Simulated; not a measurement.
Step 1 of the relaxation of Zn on the Ga site in beta Ga2O3, charge −1: positions (Å) and forces (eV/Å). The numbers are results of PBE, PAW (plane waves to 420 eV), not measurements. 2×2×2 shifted k-points, no spin polarisation. The relaxation began from host sites, with small random moves. Other starts of this defect can end lower.

```
120
Lattice="12.4550 0.0000 0.0019 0.0000 9.2503 0.0000 -2.7845 0.0000 11.4200" Properties=species:S:1:pos:R:3:forces:R:3 pbc="T T T"
Ga     0.0365     0.0540     4.5261   -0.2882   -0.8001   -0.3870
Zn     1.5406     1.5107     1.7430    0.0183    0.1157   -0.0218
Ga     3.3276     0.0478     3.8951   -0.7973   -0.4110   -0.5955
Ga     4.7635     1.5301     1.1798    0.8242    0.1947   -0.4772
Ga     6.2357     1.5491     4.5375   -0.0125    0.0948   -0.2405
Ga     7.7694     0.0024     1.7883   -0.2056    0.0431    0.1321
Ga     9.5265     1.5448     3.9261    0.1302   -0.0480   -0.2182
Ga    11.0413    -0.0594     1.1763    0.8123    2.3980   -0.1023
O     -0.9988     1.5544     4.1871    0.2823    0.5150    0.5413
O      1.9170    -0.0341     0.5868    0.2621   -1.1662   -0.7535
O      1.3285    -0.0332     3.2142    1.1354   -0.4969    0.5583
O      3.5066     1.5631     2.4611   -0.2919   -0.1380    1.6663
O      2.9898     1.5857     5.0745   -0.3031   -0.7479    0.5039
O      5.8128     0.0004     1.4625    0.3033    0.0134   -0.0715
O      5.2492     0.0031     4.2408    0.1355   -0.1107    0.1287
O      8.1064     1.5460     0.6306   -0.0098   -0.0241   -0.3092
O      7.6123     1.5405     3.2292   -0.0392    0.0141    0.0307
O      9.6877     0.0008     2.4806   -0.3918   -0.1755    0.2422
O      9.1696     0.0005     5.0896   -0.0217    0.0349    0.0173
O     12.0935     1.5573     1.4317   -2.8014   -0.1274   -0.4849
Ga    -1.3586     0.0352    10.2039    0.0529   -1.0156    1.5756
Ga     0.1452     1.5477     7.5109   -0.0382   -0.0961    0.0917
Ga     1.9104    -0.0069     9.6306   -0.2662    0.0655    0.1043
Ga     3.4236     1.5454     6.8775    0.1576   -0.1620    0.1084
Ga     4.8405     1.5449    10.2461    0.0992   -0.1228    0.2094
Ga     6.3752     0.0043     7.5124    0.0397   -0.0187   -0.0763
Ga     8.1350     1.5369     9.6351    0.5547   -0.0019    0.3874
Ga     9.6569    -0.0058     6.8771    0.0382    0.2136    0.0834
O     -2.3373     1.5256     9.9955   -0.9774    1.1002   -0.6569
O      0.4879     0.0061     6.3285    0.0082    0.1755    0.1981
O     -0.0159     0.0072     8.9275    0.5101   -0.0699   -0.6633
O      2.0739     1.5437     8.1970   -0.0392    0.0221   -0.0126
O      1.5056     1.5151    10.8060    0.4234    0.2939   -0.4720
O      4.4368    -0.0033     7.1762   -0.2036    0.1838   -0.0406
O      3.8428     0.0008     9.9495    0.2524   -0.0463    0.0450
O      6.7148     1.5414     6.3270    0.0368    0.0214    0.2346
O      6.2096     1.5500     8.9337   -0.0476   -0.0574   -0.0480
O      8.2970     0.0073     8.2021   -0.0697    0.0057   -0.1643
O      7.7876    -0.0037    10.7901   -0.2651   -0.1462   -0.2244
O     10.6598     1.5493     7.1804   -0.1369   -0.1322   -0.0919
Ga     0.0620     3.1070     4.5637   -0.3789   -0.3399   -1.4638
Ga     1.5421     4.6673     1.8365   -0.1209   -1.4150   -0.5663
Ga     3.2499     3.0484     3.9208    0.1669    0.8453   -0.9489
Ga     4.8197     4.6254     1.1643   -0.0822   -0.0803    0.3364
Ga     6.2354     4.6271     4.5319   -0.0921   -0.1641    0.0551
Ga     7.7574     3.0840     1.7894   -0.1354   -0.0504    0.1279
Ga     9.5196     4.6274     3.9117    0.1935   -0.0062   -0.0034
Ga    10.9943     3.1068     1.1763    1.7387   -1.0787    0.1889
O     -0.9842     4.6286     4.2360   -0.1050   -0.1492    0.1917
O      1.9244     3.0899     0.5796    0.4782    1.5220    0.8229
O      1.3631     3.1018     3.1676    0.1506    0.7354    1.3757
O      3.4844     4.6696     2.5181   -0.0090   -0.0575   -0.2636
O      2.9434     4.6249     5.0921    0.0115   -0.0429    0.1067
O      5.8196     3.0877     1.4746   -0.0625   -0.1718   -0.2284
O      5.2379     3.0872     4.2381    0.0770    0.0566    0.1319
O      8.1176     4.6310     0.6283    0.0167   -0.0941   -0.2379
O      7.6071     4.6339     3.2247   -0.0479   -0.0227    0.0227
O      9.6768     3.0819     2.4856   -0.5404    0.1947    0.3518
O      9.1714     3.0890     5.0878   -0.0385    0.0385    0.0426
O     12.0259     4.6721     1.4976    0.0692   -0.7553   -0.1313
Ga    -1.3585     3.1094    10.2980   -0.3343   -0.4236   -0.4782
Ga     0.1398     4.6298     7.5103    0.0951    0.0340    0.0632
Ga     1.8979     3.0849     9.6300   -0.1607   -0.2526    0.1473
Ga     3.4377     4.6209     6.8822   -0.2565    0.1199   -0.1578
Ga     4.8558     4.6248    10.2439   -0.0417   -0.0080    0.1795
Ga     6.3730     3.0768     7.5112    0.0306    0.0013   -0.1041
Ga     8.1263     4.6298     9.6254    0.3075   -0.1189    0.2580
Ga     9.6547     3.0842     6.8753    0.0451    0.0366    0.2214
O     -2.3865     4.6248     9.9562   -0.0748    0.2799   -0.1552
O      0.4978     3.0886     6.3292    0.1192   -0.0532    0.5652
O     -0.0141     3.0920     8.9356    0.1134    0.0140   -0.3094
O      2.0635     4.6339     8.1975    0.1163   -0.0555   -0.0330
O      1.5619     4.6204    10.7902    0.0673    0.1183   -0.0277
O      4.4216     3.0820     7.1710    0.2311   -0.0437    0.1228
O      3.8536     3.0813     9.9473   -0.1009    0.1274    0.0031
O      6.7245     4.6200     6.3402   -0.0618    0.0264   -0.1144
O      6.2215     4.6225     8.9339   -0.1860    0.0065   -0.0290
O      8.2965     3.0831     8.2072   -0.0066   -0.0335   -0.1688
O      7.7788     3.0791    10.8010   -0.1868    0.2589   -0.4487
O     10.6593     4.6316     7.1830   -0.0786   -0.1999   -0.0762
Ga     0.0049     6.1634     4.5378    0.0327    0.3581   -0.1339
Ga     1.5854     7.6839     1.7692   -0.4205    1.4569   -0.1338
Ga     3.2970     6.1669     3.9078    0.0015    0.0689    0.0897
Ga     4.8199     7.7050     1.1649    0.2589    0.2044   -0.1314
Ga     6.2414     7.7027     4.5458   -0.0284    0.0773   -0.1898
Ga     7.7708     6.1616     1.7920   -0.1244    0.0924    0.1176
Ga     9.5234     7.7128     3.9102    0.3341    0.0517    0.0313
Ga    11.0471     6.1654     1.1825    0.2136    0.7544   -0.1750
O     -0.9818     7.7062     4.2521   -0.1495    0.3328    0.0302
O      1.8792     6.1617     0.6292    0.1891   -0.1694   -0.1598
O      1.3819     6.1707     3.2298    0.0827    0.0543    0.0129
O      3.4886     7.7463     2.4535   -0.3353   -0.3316    0.7033
O      2.9581     7.7114     5.0919    0.1131    0.1769   -0.3152
O      5.8280     6.1698     1.4623    0.0414   -0.0965   -0.0439
O      5.2335     6.1645     4.2469    0.2417    0.1538    0.0950
O      8.1155     7.7049     0.6321    0.0234    0.0395   -0.2056
O      7.6136     7.7056     3.2253   -0.1788   -0.0001    0.0803
O      9.6843     6.1595     2.4943   -0.1349    0.0929   -0.0323
O      9.1761     6.1741     5.0834   -0.0408   -0.1207    0.1686
O     12.0673     7.7392     1.4198    0.0070   -1.4903    0.2202
Ga    -1.3752     6.1689    10.2559   -0.3359    0.1668   -0.0215
Ga     0.1368     7.7121     7.5013    0.0615    0.0708   -0.0630
Ga     1.8995     6.1609     9.6255    0.0432    0.1242    0.0098
Ga     3.4280     7.7082     6.8741   -0.0712   -0.0158    0.1104
Ga     4.8561     7.7103    10.2532   -0.0946   -0.0273    0.0214
Ga     6.3689     6.1592     7.5088    0.0331    0.1223   -0.1050
Ga     8.1329     7.7015     9.6221    0.3494    0.1941    0.2462
Ga     9.6612     6.1594     6.8808   -0.1475    0.1809   -0.0259
O     -2.3751     7.7168     9.9518   -0.0170   -0.1772   -0.2248
O      0.4982     6.1723     6.3301   -0.0468   -0.0932    0.1423
O     -0.0157     6.1699     8.9244   -0.0304   -0.0165    0.0873
O      2.0575     7.7125     8.2003    0.1848   -0.0106   -0.1281
O      1.5665     7.7070    10.7930    0.0660   -0.2242   -0.2041
O      4.4277     6.1638     7.1683    0.1112    0.0391    0.1183
O      3.8525     6.1628     9.9627    0.0661    0.0782   -0.0536
O      6.7172     7.7163     6.3388    0.0123   -0.1130    0.0373
O      6.2113     7.7016     8.9283   -0.0981    0.0492    0.0215
O      8.2854     6.1719     8.1979    0.0689   -0.0591   -0.1667
O      7.7861     6.1753    10.7952   -0.1420   -0.1165    0.0227
O     10.6492     7.7084     7.1717    0.0633   -0.0681    0.0315
```

The cell's energy here lies 1.20 eV above the relaxed end, reached after 6 steps.
